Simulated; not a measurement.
A structure of (Al,Mg,Si)N alloy cell Al6MgN8Si (wurtzite start) off equilibrium:

```yaml
crystal:
  lattice:
    - [-0.00069, -5.43334, -5.02792]
    - [-0.00035, 5.43275, -5.02728]
    - [6.27639, 0.00049, 5.02825]
  atoms:
    - { symbol: Al, position: [0.67076, 0.33010, 0.50160] }
    - { symbol: Si, position: [0.28633, 0.45725, 0.24645] }
    - { symbol: Al, position: [0.78960, 0.96027, 0.25178] }
    - { symbol: Si, position: [0.41165, 0.08086, 0.99964] }
    - { symbol: Mg, position: [0.54113, 0.70832, 0.75053] }
    - { symbol: Al, position: [0.04228, 0.20583, 0.75098] }
    - { symbol: Al, position: [0.16241, 0.82747, 0.49363] }
    - { symbol: Al, position: [0.92098, 0.58484, 0.00388] }
    - { symbol: Al, position: [0.21320, 0.04560, 0.25245] }
    - { symbol: Al, position: [0.83412, 0.17349, 0.00369] }
    - { symbol: Al, position: [0.33442, 0.66751, 0.00115] }
    - { symbol: Al, position: [0.96131, 0.79111, 0.74860] }
    - { symbol: Al, position: [0.08194, 0.42018, 0.50307] }
    - { symbol: Al, position: [0.58148, 0.91352, 0.49215] }
    - { symbol: Al, position: [0.70851, 0.54162, 0.24689] }
    - { symbol: Mg, position: [0.46055, 0.29237, 0.75179] }
    - { symbol: N, position: [0.47870, 0.13218, 0.48171] }
    - { symbol: N, position: [0.11398, 0.27808, 0.25048] }
    - { symbol: N, position: [0.60324, 0.76559, 0.24680] }
    - { symbol: N, position: [0.23672, 0.90541, 0.00465] }
    - { symbol: N, position: [0.32759, 0.52023, 0.75137] }
    - { symbol: N, position: [0.84761, 0.01631, 0.75143] }
    - { symbol: N, position: [0.97140, 0.64235, 0.49585] }
    - { symbol: N, position: [0.74915, 0.40441, 0.01971] }
    - { symbol: N, position: [0.49765, 0.34559, 0.23581] }
    - { symbol: N, position: [0.15264, 0.47243, 0.01252] }
    - { symbol: N, position: [0.63786, 0.00950, 0.02266] }
    - { symbol: N, position: [0.26203, 0.08099, 0.76248] }
    - { symbol: N, position: [0.37652, 0.70933, 0.46439] }
    - { symbol: N, position: [0.89572, 0.22336, 0.50086] }
    - { symbol: N, position: [0.01931, 0.85975, 0.24981] }
    - { symbol: N, position: [0.78922, 0.59415, 0.75120] }
```

All values below come from PBE (plane waves to 420 eV, PAW). Scalar-relativistic, without spin–orbit coupling. Its k-point mesh 4×4×4, Fermi–Dirac width 0.01 eV.

### Question
What forces act on the atoms (eV/Å, in the order given), and what is the pressure?

### Answer
```json
[
 {"atom": "Al1", "Fx": "0.136", "Fy": "0.035", "Fz": "0.079"},
 {"atom": "Si2", "Fx": "-0.144", "Fy": "-0.038", "Fz": "-0.048"},
 {"atom": "Al3", "Fx": "-0.007", "Fy": "0.039", "Fz": "-0.001"},
 {"atom": "Si4", "Fx": "0.114", "Fy": "0.149", "Fz": "0.031"},
 {"atom": "Mg5", "Fx": "0.002", "Fy": "-0.042", "Fz": "-0.053"},
 {"atom": "Al6", "Fx": "0.046", "Fy": "-0.030", "Fz": "-0.083"},
 {"atom": "Al7", "Fx": "0.020", "Fy": "-0.027", "Fz": "0.067"},
 {"atom": "Al8", "Fx": "-0.094", "Fy": "0.093", "Fz": "0.065"},
 {"atom": "Al9", "Fx": "0.136", "Fy": "-0.076", "Fz": "-0.167"},
 {"atom": "Al10", "Fx": "-0.090", "Fy": "0.153", "Fz": "-0.145"},
 {"atom": "Al11", "Fx": "-0.051", "Fy": "-0.136", "Fz": "-0.086"},
 {"atom": "Al12", "Fx": "-0.018", "Fy": "0.013", "Fz": "-0.164"},
 {"atom": "Al13", "Fx": "0.157", "Fy": "-0.046", "Fz": "-0.069"},
 {"atom": "Al14", "Fx": "0.050", "Fy": "-0.022", "Fz": "-0.095"},
 {"atom": "Al15", "Fx": "-0.071", "Fy": "0.011", "Fz": "-0.223"},
 {"atom": "Mg16", "Fx": "0.009", "Fy": "0.055", "Fz": "-0.172"},
 {"atom": "N17", "Fx": "0.269", "Fy": "0.041", "Fz": "0.144"},
 {"atom": "N18", "Fx": "0.065", "Fy": "0.029", "Fz": "0.140"},
 {"atom": "N19", "Fx": "-0.019", "Fy": "-0.067", "Fz": "0.053"},
 {"atom": "N20", "Fx": "-0.065", "Fy": "-0.025", "Fz": "0.153"},
 {"atom": "N21", "Fx": "-0.053", "Fy": "-0.219", "Fz": "-0.159"},
 {"atom": "N22", "Fx": "-0.062", "Fy": "0.104", "Fz": "0.282"},
 {"atom": "N23", "Fx": "-0.120", "Fy": "0.006", "Fz": "0.193"},
 {"atom": "N24", "Fx": "-0.178", "Fy": "0.134", "Fz": "0.116"},
 {"atom": "N25", "Fx": "-0.030", "Fy": "0.046", "Fz": "0.015"},
 {"atom": "N26", "Fx": "0.052", "Fy": "0.047", "Fz": "0.074"},
 {"atom": "N27", "Fx": "-0.085", "Fy": "-0.155", "Fz": "0.074"},
 {"atom": "N28", "Fx": "-0.095", "Fy": "-0.152", "Fz": "-0.230"},
 {"atom": "N29", "Fx": "0.206", "Fy": "-0.064", "Fz": "0.047"},
 {"atom": "N30", "Fx": "-0.118", "Fy": "-0.090", "Fz": "0.019"},
 {"atom": "N31", "Fx": "-0.088", "Fy": "0.145", "Fz": "-0.008"},
 {"atom": "N32", "Fx": "0.126", "Fy": "0.091", "Fz": "0.152"}
]
```

Pressure: 0.18 GPa.
